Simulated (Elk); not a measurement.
Input and output of a self-consistent single point for CdSiP₂ (I-42d, 8 atoms in the cell) (Elk).

Computed with PBE, all-electron FP-LAPW, Elk's shipped species files, default APW+lo basis (Elk).

The change in words: lattice scaled by 0.98. Reference geometry:
```
CdSiP2
1.0
   -2.72093     2.72093     5.36212
    2.72093    -2.72093     5.36212
    2.72093     2.72093    -5.36212
Cd Si P
2 2 4
Direct
  0.75000   0.25000   0.50000
  0.00000   0.00000   0.00000
  0.25000   0.75000   0.50000
  0.50000   0.50000   0.00000
  0.13240   0.12500   0.50740
  0.61760   0.62500   0.49260
  0.37500   0.86760   0.99260
  0.87500   0.38240   0.00740
```

Reference input (self-consistent single point, DFT, PBE, all-electron FP-LAPW, Elk's shipped species files, default APW+lo basis): xctype = 20; stype = 0; swidth = 0.00999582 Ha; ngridk = 6 6 6; rmtscf = 0.87; maxscl = 100. This run's input differs from it in these lines:

```diff
@@ -22,5 +22,5 @@
 avec
-   -2.7209320000    2.7209320000    5.3621230000
-    2.7209320000   -2.7209320000    5.3621230000
-    2.7209320000    2.7209320000   -5.3621230000
+   -2.6665130000    2.6665130000    5.2548810000
+    2.6665130000   -2.6665130000    5.2548810000
+    2.6665130000    2.6665130000   -5.2548810000
```

Log, with long lists cut:

```
│ Self-consistent loop started │
│ Loop number : 1 │
 total energy                :     -13136.7399240
│ Loop number : 2 │
 total energy                :     -13137.3076865
RMS change in Kohn-Sham potential (target) :   0.5019444195     (  0.1000000000E-05)
Absolute change in total energy (target)   :   0.5677625169     (  0.1000000000E-03)
│ Loop number : 3 │
 total energy                :     -13136.5951571
RMS change in Kohn-Sham potential (target) :   0.4817584810     (  0.1000000000E-05)
Absolute change in total energy (target)   :   0.5705888386     (  0.1000000000E-03)
│ Loop number : 4 │
   [... lines left out ...]
Absolute change in total energy (target)   :   0.1446056864E-02 (  0.1000000000E-03)
│ Loop number : 12 │
 total energy                :     -13140.8998736
RMS change in Kohn-Sham potential (target) :   0.1359975210E-05 (  0.1000000000E-05)
Absolute change in total energy (target)   :   0.5579840781E-03 (  0.1000000000E-03)
│ Loop number : 13 │
 total energy                :     -13140.8997861
RMS change in Kohn-Sham potential (target) :   0.6318295033E-06 (  0.1000000000E-05)
Absolute change in total energy (target)   :   0.5200980922E-04 (  0.1000000000E-03)
Convergence targets achieved

│ Loop number : 14 │

Energies :
 Fermi                       :     0.279764712067
 total energy                :     -13140.8997729

Density of states at Fermi energy :   0.4726276195E-01
 (states/Hartree/unit cell)

Estimated indirect band gap :   0.3881736388E-01
 from k-point      1 to k-point      1
Estimated direct band gap   :   0.3881736388E-01
 at k-point      1

Charges :
 core                        :    120.0000000
 valence                     :    64.00000000
 interstitial                :    18.31274866
 muffin-tins (core leakage)
  species :    1 (Cd)
   atom    1                 :    46.13562499     (  0.1504994983E-02)
   atom    2                 :    46.13562499     (  0.1504994983E-02)
  species :    2 (Si)
   atom    1                 :    11.52119506     (  0.5649350902E-02)
   [... lines left out ...]
   atom    2                 :    12.59340281     (  0.1675007134E-02)
   atom    3                 :    12.59340281     (  0.1675007134E-02)
   atom    4                 :    12.59340281     (  0.1675007134E-02)
 total in muffin-tins        :    165.6872513
 total calculated charge     :    183.9683391
 total charge                :    184.0000000
 error                       :   0.3166094398E-01

│ Self-consistent loop stopped │
```

The run converged in 14 iterations. The count includes the last loop, which Elk runs after its targets are met. Against the reference run the total energy goes up by 99.6 meV/atom and the gap on the mesh goes from 1.179 to 1.056 eV.

The starting cell was generated: these elements placed on a structure prototype, without a prior relaxation; it need not be a known phase or ordering of this composition. For this run, on top of that: lattice scaled by 0.98. Values depend on the basis (sphere radii, cutoffs, local orbitals), which need not be converged.

Cost on one core of a shared machine: roughly 7 min.
